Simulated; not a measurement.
Input for (SiC)6/(AlN)4 zinc blende (110) superlattice on SiC (AlN held in this type, which need not be the stable form):

Input:
```yaml
crystal:
  lattice:
    - [3.097054772, 0.0, 0.0]
    - [0.0, 4.379786024, 0.0]
    - [0.0, 0.0, 15.533356027]
  atoms:
    - { symbol: Si, position: [0.0, 0.0, 0.0] }
    - { symbol: C, position: [0.5, 0.25, 0.0] }
    - { symbol: Si, position: [0.5, 0.5, 0.0996905] }
    - { symbol: C, position: [0.0, 0.75, 0.0996905] }
    - { symbol: Si, position: [0.0, 0.0, 0.1993809] }
    - { symbol: C, position: [0.5, 0.25, 0.1993809] }
    - { symbol: Si, position: [0.5, 0.5, 0.2990714] }
    - { symbol: C, position: [0.0, 0.75, 0.2990714] }
    - { symbol: Si, position: [0.0, 0.0, 0.3987618] }
    - { symbol: C, position: [0.5, 0.25, 0.3987618] }
    - { symbol: Si, position: [0.5, 0.5, 0.4984523] }
    - { symbol: C, position: [0.0, 0.75, 0.4984523] }
    - { symbol: Al, position: [0.0, 0.0, 0.5985297] }
    - { symbol: N, position: [0.5, 0.25, 0.5985297] }
    - { symbol: Al, position: [0.5, 0.5, 0.698994] }
    - { symbol: N, position: [0.0, 0.75, 0.698994] }
    - { symbol: Al, position: [0.0, 0.0, 0.7994583] }
    - { symbol: N, position: [0.5, 0.25, 0.7994583] }
    - { symbol: Al, position: [0.5, 0.5, 0.8999226] }
    - { symbol: N, position: [0.0, 0.75, 0.8999226] }
basis:
  ecutwfc: 420
  ecutrho_ratio: 4
  xc_grid: 2
kpoints:
  mp_grid: { grid: [8, 6, 2] }
hamiltonian:
  xc: pbe
  dispersion: none
  pseudopotentials: { kind: paw }
scf:
  n_extra_bands: 10
  occupations: { method: fermi_dirac, width: 0.01 }
output:
  forces: true
  stress: true
  eigenstates:
    kpoints:
      - [0, 0, 0]
      - [0, 0, 0.5]
      - [0.5, 0.5, 0]
      - [0.5, 0, 0]
      - [0, 0.5, 0]
    e_range: [-4.0, 6.0]
    localisation: true
relax:
  f_tol: 0.02
  max_steps: 60
  cell: { fix: [a, b, angles], stress_tol: 0.08 }
```

Computed with PBE (plane waves to 420 eV, PAW). No spin–orbit coupling. Its k-point mesh 8×6×2, Fermi–Dirac width 0.01 eV.

### Question
Write the closing report of this run, without the band table and long remarks, to eight decimals at most.

### Answer
```
SCF converged after 5 iterations
Free energy (F): -9019.382236 eV
Harris-Foulkes:  -9019.382236 eV  (|F-HF|=9.09e-12)
Internal energy: -9019.382236 eV  (E = F + TS)
E sigma→0 (E₀):  -9019.382236 eV
Fermi energy:    9.686965 eV
--- Per-component energies (eV) ---
  E_band       = 221.683302
  E_kinetic    = 1445.726026
  E_local      = -1541.827540  (includes V_loc(G=0)·N_el)
  E_nonlocal   = 531.351592
  E_hartree    = 509.656099
  E_xc         = -1038.156232
  E_vxc        = -1085.218712  (∫ρ·V_xc dr)
  E_paw        = -6052.517106  (= ΣΔE_a)
  E_vpaw       = -147.660614  (= ΣTr[D̂ρ^β])
  E_aug_tail   = 0.000465  (compensation charges beyond the density's cutoff)
  E_ewald      = -2873.615540
  E_smearing   = 0.000000  (= −TS)
  E_closure    = 0.000000  (closes the sum)
  Σ components = -9019.382236   (vs F -9019.382236, Δ=0.00e0)
--- Forces (eV/Å), atoms counted from 1 ---
  atom   1  Si    0.00000000    -0.00456116    -0.00379309
  atom   2  C     0.00000000     0.00513843    -0.00207585
  atom   3  Si    0.00000000     0.00132498     0.00075851
  atom   4  C     0.00000000    -0.00223593     0.00142047
  atom   5  Si    0.00000000     0.00205782     0.00160841
  atom   6  C      0.00000000    -0.00142560     0.00052547
  atom   7  Si    0.00000000     0.00205782    -0.00160841
  atom   8  C      0.00000000    -0.00142560    -0.00052547
  atom   9  Si    0.00000000     0.00132498    -0.00075851
  atom  10  C     0.00000000    -0.00223593    -0.00142047
  atom  11  Si    0.00000000    -0.00456116     0.00379309
  atom  12  C     0.00000000     0.00513843     0.00207585
  atom  13  Al    0.00000000    -0.00483139     0.00071161
  atom  14  N      0.00000000     0.00556289    -0.00371596
  atom  15  Al     0.00000000    -0.00556388     0.00388253
  atom  16  N      0.00000000     0.00453424    -0.00353527
  atom  17  Al     0.00000000    -0.00556388    -0.00388253
  atom  18  N      0.00000000     0.00453424     0.00353527
  atom  19  Al    0.00000000    -0.00483139    -0.00071161
  atom  20  N      0.00000000     0.00556289     0.00371596
  max |Σ_I F_I| component: 8.18e-7 eV/Å
--- Stress (GPa, compression-positive) ---
        1.284970      0.000000       0.000000
       0.000000       1.376645       0.000000
        0.000000       0.000000      -0.010470
  P = ⅓ Tr σ = 0.8837 GPa (8.837 kbar)
--- Relaxed structure (5 steps of the walk, 5 accepted, 1 SCFs on fresh bases) ---
  F+E_penalty+E_count = -9019.38223642 eV   max|allowed force component| = 5.564e-3 eV/Å   (the final SCF, on the basis selected at the relaxed cell)
  cell:  # Å, volume = 210.5612 Å³
    - [3.09705477, 0.0, 0.0]
    - [0.0, 4.37978602, 0.0]
    - [0.0, 0.0, 15.52303088]
  atoms:
    - { symbol: Si, position: [0.0, -0.00466642, 0.00081346] }
    - { symbol: C, position: [0.50000000, 0.23434890, 0.00145715] }
    - { symbol: Si, position: [0.50000000, 0.48503517, 0.09992985] }
    - { symbol: C, position: [0.0, 0.73506169, 0.09849359] }
    - { symbol: Si, position: [0.0, -0.01443250, 0.19895898] }
    - { symbol: C, position: [0.50000000, 0.23574588, 0.19994404] }
    - { symbol: Si, position: [0.50000000, 0.48556750, 0.29949332] }
    - { symbol: C, position: [0.0, 0.73574588, 0.29850826] }
    - { symbol: Si, position: [0.0, -0.01496483, 0.39852245] }
    - { symbol: C, position: [0.50000000, 0.23506169, 0.39995871] }
    - { symbol: Si, position: [0.50000000, 0.49533358, 0.49763884] }
    - { symbol: C, position: [0.0, 0.73434890, 0.49699515] }
    - { symbol: Al, position: [0.0, 0.01161246, 0.59769373] }
    - { symbol: N, position: [0.50000000, 0.27181115, 0.59681137] }
    - { symbol: Al, position: [0.50000000, 0.52276725, 0.69833602] }
    - { symbol: N, position: [0.0, 0.77271641, 0.70040881] }
    - { symbol: Al, position: [0.0, 0.02276725, 0.80011628] }
    - { symbol: N, position: [0.50000000, 0.27271641, 0.79804349] }
    - { symbol: Al, position: [0.50000000, 0.51161246, 0.90075857] }
    - { symbol: N, position: [0.0, 0.77181115, 0.90164093] }
```

Cost: around 2.5 core-minutes (rough).
